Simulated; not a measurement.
```
CELL_PARAMETERS angstrom
      4.05573     0.00000     0.00000
     -2.02787     3.51237     0.00000
      0.00000     0.00000    13.30823
ATOMIC_POSITIONS crystal
  Ga 0.00000 0.00000 0.99990
  As 0.00000 0.00000 0.18775
  Ga 0.66667 0.33333 0.25039
  As 0.66667 0.33333 0.43697
  Ga 0.33333 0.66667 0.49990
  As 0.33333 0.66667 0.68775
  Ga 0.66667 0.33333 0.75039
  As 0.66667 0.33333 0.93697
```

Levels used, each named beside its values: PBE (plane waves to 420 eV, PAW); HSE06 (plane waves to 420 eV, PAW). Geometries and values that name no level are of the first. No spin–orbit coupling; PBE gaps are too small against experiment. Its k-point mesh 12×12×3, Fermi–Dirac width 0.01 eV. HSE06 ran on meshes of its own (6×6×2); its edges and gaps are taken over the mesh and over extra points off it, mostly where PBE has its edges.

Question: Which polytype is this, and how does it compare with the cubic form?

Answer: GaAs 4H (hchc), stacking ACBC, hexagonality 50 %, space group P6_3mc (a stacking that need not occur in nature); +5.8 meV/atom against 3C, layer spacing over a = 0.8203 (ideal 0.8165), HSE06 gap 1.01 eV.
